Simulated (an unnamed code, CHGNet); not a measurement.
Lattice parameter c of SiNi₂ (P6₃/mmc, No. 194, 6 atoms in the cell; start mp-507; a measured phase of this formula has another space group) at several levels of theory

No measured value is used here.

| level (code) | value (Å) |
|---|---|
| CHGNet-r²SCAN | 4.872 |
| LDA (unnamed code) | 4.872 |
| PBE (unnamed code) | 4.991 |
| PBEsol (unnamed code) | 4.917 |
| PBE-D4 (unnamed code) | 4.924 |

The crystal itself was run without spin with LDA, PBE, PBEsol, PBE-D4; a magnetic state was not tried in these runs. CHGNet-r²SCAN, LDA, PBE, PBEsol, PBE-D4: the relaxation could not lower the start's symmetry, so the cell can be a saddle point above a distorted one. The unnamed code's density-functional and Hartree–Fock values are scalar-relativistic unless marked +SOC, with PAW data made under PBE.

Machine-learned potentials (CHGNet-r²SCAN) are trained on DFT data: a solid inside that data is no test of them.

A start named mp-… is a Materials Project structure, which need not be a measured phase.

The unnamed code is a quantum-chemistry and plane-wave program.
